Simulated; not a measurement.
Consider a 32-atom cell of (Al,Si)(P,Si) started in the zinc blende structure, site fractions Al 0.500, Si 0.500, P 0.500, Si 0.500, short-range order -0.08 among the nearest mixed sites of the first mixed sublattice (0 is random, a negative value favours unlike neighbours), space group P1 at the end. Its start:

```xyz
32
Lattice="-5.5252 5.5148 5.5169 5.5271 -5.5170 5.5209 5.5262 5.5180 -5.5190" Properties=species:S:1:pos:R:3 pbc="T T T"
Si     5.4773     2.7651    -2.7609
Si     5.5599     0.0076    -0.0395
Al     5.6354    -2.7693     2.7898
Si     2.7368     5.5208    -2.7758
Si    -0.1052    -0.0171     0.0440
Al     2.7720     2.7584    -0.0593
Al     2.7296     0.0033     2.7989
Si     5.4976     2.6871     2.8426
Al     2.7724    -2.7941     5.4767
Si     0.0287     5.5623    -0.0246
Si     0.0023     2.7854     2.7388
Al     2.7428     5.4969     2.8337
Al     0.0634    -0.0118     5.4876
Si     2.7835     2.7760     5.5198
Al    -2.7517     5.5673     2.7625
Al    -2.7679     2.7775     5.5021
P      1.3341    -1.4705     4.0738
Si     6.8360     1.3283     1.4241
P      1.4032     4.2392    -1.3818
Si    -1.3618     1.3826     4.0218
Si     1.2650     1.3813     1.3580
Si     4.2273     4.0584     1.4621
P      4.1352     1.3825     4.2132
Si    -4.2912     4.1678     4.1542
Si    -1.2791     4.1695     1.3383
Si     1.2989     6.9142     1.4065
P      1.3456     4.0723     4.1873
P      4.2185    -4.1845     4.1661
P      1.4697     1.4327     6.8203
P      4.0813     4.1221    -4.1065
P      4.2451     1.4015    -1.3966
Si     4.2325    -1.3229     1.3481
```

The mixing enthalpy is taken against the end members in the zinc blende type, relaxed in the same cell and mesh.

Methods: PBE (plane waves to 420 eV, PAW); HSE06 (plane waves to 420 eV, PAW). Geometries and values that name no level are of the first. No spin–orbit coupling; PBE gaps are too small against experiment. Its k-point mesh 3×3×3, Fermi–Dirac width 0.01 eV. HSE06 ran on meshes of its own (2×2×2); its edges and gaps are taken over the mesh and over extra points off it, mostly where PBE has its edges.

```tsv
end member	weight	volume per atom (Å³)	PBE gap (eV)
AlP	0.500	20.91	1.63
Si	0.500	20.46	0.61
```

Predict the alloy's volume, bond lengths, mixing enthalpy and gap.

volume per atom: 20.94 Å³
P–Si bonds (within 1.22 times the sum of covalent radii): 2.357 Å on average, from 2.252 to 2.446 (17)
Al–Si bonds (within 1.22 times the sum of covalent radii): 2.427 Å on average, from 2.391 to 2.479 (17)
Si–Si bonds (within 1.22 times the sum of covalent radii): 2.347 Å on average, from 2.309 to 2.402 (15)
Al–P bonds (within 1.22 times the sum of covalent radii): 2.419 Å on average, from 2.372 to 2.470 (15)
mixing enthalpy per site of the first mixed sublattice: 431 meV
departure of the mean lattice parameter from Vegard's line: +0.4 %
PBE gap over the mesh and listed points off it: 0.35 eV
HSE06 gap (2×2×2 mesh): 0.87 eV
